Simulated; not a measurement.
## PBE against r2SCAN: LiI, isotropic strain +4.94 %

The parent structure is LiI in the rock salt structure (space group Fm-3m, No. 225; a = 6.0190 Å).

(Cell as relaxed with PBE.)

Levels (PAW): PBE (420 eV, spin-orbit coupling left out); r2SCAN (500 eV, no SOC).

Each level relaxes its own structure.

```json
[
 {"base": "volume per atom", "PBE": "27.26 Å³", "r2SCAN": "27.25 Å³"},
 {"base": "lattice parameter a", "PBE": "6.019 Å", "r2SCAN": "6.018 Å"},
 {"base": "band gap", "PBE": "4.25 eV", "r2SCAN": "5.00 eV"}
]
```

It is then changed as follows: the cell is scaled by 1.0494 in all directions; the atoms relax in the strained cell.

```csv
quantity,PBE,r2SCAN
pressure,-20.7 kbar,-21.8 kbar
shift of the gap caused by the change,-0.49 eV,-0.44 eV
band gap,3.75 eV,4.57 eV
electron mass,0.30 mₑ (at Γ),0.31 mₑ (at Γ)
```

PBE's pressure lies 1.1 kbar above r2SCAN's; PBE's shift of the gap caused by the change lies 0.05 eV below r2SCAN's; PBE's band gap lies 0.812 eV below r2SCAN's. Neither level is exact; r2SCAN is the comparison here, not a measurement.

Spin-orbit coupling, missing from the scalar runs, can matter with I. Effective masses come from finite differences of ±0.01 Å⁻¹. Whether these cells are dynamically stable was not tested.
